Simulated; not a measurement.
Defect migration in spinel ZnGa2O4: interstitial O, charge state -2. The step: several atoms move together, O the farthest (a rearrangement that moves the defect's centre by under 1 Å); the atom moves 0.90 Å along (-0.07, 0.05, 0.05) of the unit cell; the moving atom starts with neighbours Ga at 1.87, Ga at 1.99; O at 2.31, O at 2.33; Zn at 2.01, Zn at 2.10 Å and ends with Ga at 1.87, Ga at 1.99; O at 2.31, O at 2.33; Zn at 2.01, Zn at 2.10 Å. A PBE band (plane-wave PAW, the Γ point alone, 56 host sites, 37 SCF runs with any check of the saddle's order, static, no finite-size correction) gives a forward barrier of 0.20 eV. The saddle point's order was not checked, and it lies on a symmetry element of the cell, where a band can be held. The charge state is imposed; whether it is stable for some Fermi level was not computed. Sites that were not tried may lie lower.

Single points at the band's start and saddle point can refine it. Rough cost of one point, in units of the band's mean SCF on the same machine:

```json
[
 {"Level": "PBE, a 2×2×2 k-point mesh shifted by half a step", "Cost of one point": "about 10"},
 {"Level": "r2SCAN at 500 eV, the Γ point alone", "Cost of one point": "about 6"}
]
```

Q: Which of these move the barrier by more than 0.1 eV, and how far does each move it?

A: Not one does. PBE, a 2×2×2 k-point mesh shifted by half a step: +0.01 eV; r2SCAN at 500 eV, the Γ point alone: 0.00 eV. Each functional is compared with PBE at the same k-points.

The program is an electronic-structure code.
